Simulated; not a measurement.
## Several settings converged on ZrTiTe4 (Pm, 6 atoms in the cell)

```xyz
6
Lattice="6.7722 0.0000 0.0000 0.0000 3.9131 0.0000 -0.0140 0.0000 6.8480" Properties=species:S:1:pos:R:3 pbc="T T T"
Zr     3.3861     1.9566     0.0500
Ti     0.0000     0.0000     0.0000
Te     5.7152     1.9566     1.6917
Te     1.0430     1.9566     5.1563
Te     2.1888     0.0000     1.7505
Te     4.5693     0.0000     5.0975
```

Base method: PBEsol, default PAW files made with PBE (plane waves).

Base settings: basis.ecutwfc = 420 eV; kpoints.mp_grid.grid = 3 7 3; hamiltonian.xc = pbesol; hamiltonian.pseudopotentials = {kind: paw} (the program's default PAW files); scf.occupations.method = gaussian; scf.occupations.width = 0.1 eV.

The count of work is k-points × plane waves × bands × iterations; it is no time. Core times come from one kind of shared machine, to one figure; runs under 30 s give none.

**The k-point mesh**

The second cell is the first with its lattice scaled by 0.98.

Only quantities that move along the ladder and can be compared are tabulated.

```tsv
kpoints.mp_grid.grid	free energy less the last step's (meV/atom)	energy of the compressed cell less the first (meV/atom)	pressure (GPa)	largest difference of a force vector from the last step's (eV/Å)	count of work / last
1 2 1	181.10	-8.14	-2.28	0.537	0.030
2 2 1	120.44	-5.44	-2.21	0.451	0.039
2 2 2	147.71	-4.12	-2.10	0.232	0.061
2 4 2	1.75	-7.90	-2.48	0.138	0.091
3 5 3	-2.03	-7.25	-2.38	0.035	0.11
3 7 3	-3.04	-6.64	-2.34	0.014	0.15
4 6 4	-2.89	-6.45	-2.34	0.019	0.30
5 8 5	-1.40	-6.02	-2.30	0.015	0.49
7 11 6	0.00	-5.75	-2.27	0.000	1.0
```

State of the energy of the compressed cell less the first at the end of the ladder: still drifting one way, by 0.69 meV/atom over the last two steps, so the last step is no safe reference.

Coarsest kpoints.mp_grid.grid that holds the pressure within 0.05 GPa: not settled: the last two steps still differ by 0.03 GPa, over half the tolerance, so the ladder does not show it.

Coarsest kpoints.mp_grid.grid that holds the forces within 0.01 eV/Å: not settled: the last two steps still differ by 0.015 eV/Å, over half the tolerance, so the ladder does not show it.

Two neighbours can agree and both be off: 3 7 3 and 4 6 4 differ by 0.15 meV/atom in the free energy, yet lie about 2.9 meV/atom from the last step.

**The k-point mesh at a smearing width of 0.05 eV**

In this ladder: scf.occupations.width = 0.05 eV.

The second cell is the first with its lattice scaled by 0.98.

Only quantities that move along the ladder and can be compared are tabulated.

```csv
kpoints.mp_grid.grid,free energy less the last step's (meV/atom),energy of the compressed cell less the first (meV/atom),pressure (GPa),largest difference of a force vector from the last step's (eV/Å),count of work / last,core time / last (rough)
2 3 2,29.09,-6.55,-2.36,0.142,0.020,–
2 4 2,1.47,-8.09,-2.49,0.141,0.022,–
3 4 3,4.59,-6.33,-2.33,0.084,0.032,–
4 6 4,-3.21,-6.55,-2.35,0.031,0.085,–
6 9 6,-0.69,-5.73,-2.28,0.018,0.21,0.2
7 11 7,-0.06,-5.71,-2.27,0.013,0.32,0.3
10 16 10,0.00,-5.77,-2.28,0.000,1.0,1
```

Coarsest kpoints.mp_grid.grid that holds the pressure within 0.2 GPa of the last step, with all finer ones: 3 4 3, at 0.032 of the last step's count of work; the step before is off by 0.22 GPa.

Coarsest kpoints.mp_grid.grid that holds the forces within 0.02 eV/Å: not settled: the last two steps still differ by 0.013 eV/Å, over half the tolerance, so the ladder does not show it.

Coarsest kpoints.mp_grid.grid that holds the free energy within 1 meV/atom of the last step, with all finer ones: 6 9 6, at 0.21 of the last step's count of work and about 0.2 of the last step's time; the step before is off by 3.2 meV/atom.

The energy difference between the two cells stays within 1 meV/atom of the last step's from 3 4 3 on, the total only from 6 9 6 on: much of the error is common to both cells and cancels.

**The width of Gaussian smearing**

In this ladder: kpoints.mp_grid.grid = 5 12 5.

Narrow widths need finer meshes than wide ones, so the last steps can hold mesh noise.

Only quantities that move along the ladder and can be compared are tabulated; pressure and forces are left out, as mesh noise rules them at narrow widths.

| scf.occupations.width | free energy less the last step's (meV/atom) | energy extrapolated to zero width less the last step's (meV/atom) | core time / last (rough) |
|---|---|---|---|
| 1 eV | -120.31 | 20.55 | 1 |
| 0.5 eV | -24.28 | 2.12 | 1 |
| 0.3 eV | -7.70 | -0.02 | 1 |
| 0.1 eV | 0.00 | 0.00 | 1 |

Widest scf.occupations.width that holds the energy extrapolated to zero width within 0.5 meV/atom of the last step, with all finer ones: 0.3 eV; the step before is off by 2.1 meV/atom.

Widest scf.occupations.width that holds the free energy within 5 meV/atom: not settled: the last two steps still differ by 7.7 meV/atom, over half the tolerance, so the ladder does not show it.

The extrapolation to zero width removes most of the smearing's effect on the energy.

On the base run: the starting cell comes from a database of computed structures (which also holds hypothetical and non-ambient phases and stackings), without a prior relaxation at this level. Its lattice was rescaled by up to half a per cent. One atom was moved a little off its site on purpose. Spin polarisation is off, so a magnetic state, if there is one, cannot be reached. The program's pressure includes its estimate of the finite-basis (Pulay) stress.

Left out of this page: 2 runs of the series outside the window shown, repeating another row's setting, or not comparable.

Keys are those of the program.
